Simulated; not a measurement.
WSe2, response to strain

Take WSe2 (space group P6_3/mmc, No. 194; layered, stacked along the Cartesian z axis) as the base.

```yaml
crystal:
  lattice:
    - [3.23049, 0.00000, 0.00000]
    - [-1.61525, 2.79769, 0.00000]
    - [0.00000, 0.00000, 12.41108]
  atoms:
    - { symbol: W, position: [0.66667, 0.33333, 0.75000] }
    - { symbol: W, position: [0.33333, 0.66667, 0.25000] }
    - { symbol: Se, position: [0.66667, 0.33333, 0.38545] }
    - { symbol: Se, position: [0.33333, 0.66667, 0.88545] }
    - { symbol: Se, position: [0.33333, 0.66667, 0.61455] }
    - { symbol: Se, position: [0.66667, 0.33333, 0.11455] }
```

Cartesian axes are those of the cell as printed.

Strains are applied to the cell and any free atomic positions relax.

Method: PBEsol-D3(BJ), spin-orbit coupling left out.

Candidates:
(a) tensor shear ε_xz = +0.67 %
(b) tensor shear ε_xz = +1.67 %
(c) tensor shear ε_xz = +1.00 %

Order them by largest internal atomic displacement, lowest first.

(a) tensor shear ε_xz = +0.67 % (0.020 Å), (c) tensor shear ε_xz = +1.00 % (0.032 Å), (b) tensor shear ε_xz = +1.67 % (0.053 Å)

Stability against distortions was not tested.
